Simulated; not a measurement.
## hcp Os: the defect O interstitial

Method: PBE, PAW (plane waves to 420 eV). Details: 48-site cell; 4×4×4 shifted k-points; start: void with 4Os nearest; energies good to tenths of an eV; the relaxation kept the symmetry of the starting site; flagged in the runs: a host that isn't quite at rest in this cell.

Neighbours after relaxation, in Å: of the O atom: Os 1.90, Os 1.94, Os 1.94, Os 1.94, Os 2.84.

Formation energies E_f are those of the neutral cell. Chemical conditions: host crystal and elements as references (Δμ(O) = 0.00 eV; O taken from its element, since no compound that bounds it was computed at this level; only phases computed here count, gases as isolated molecules at 0 K). Reference phases: O: O2 molecule in a box.

The name describes the start; the neighbours show where the atoms ended.

```csv
charge,moment (μB),largest move off a lattice site (Å),"E_f, host crystal and elements as references (eV)"
0,not spin-polarised,0.38,2.59
```

No other site or start that was run ended lower by more than 0.1 eV.

Flagged in the runs: a host that isn't quite at rest in this cell.
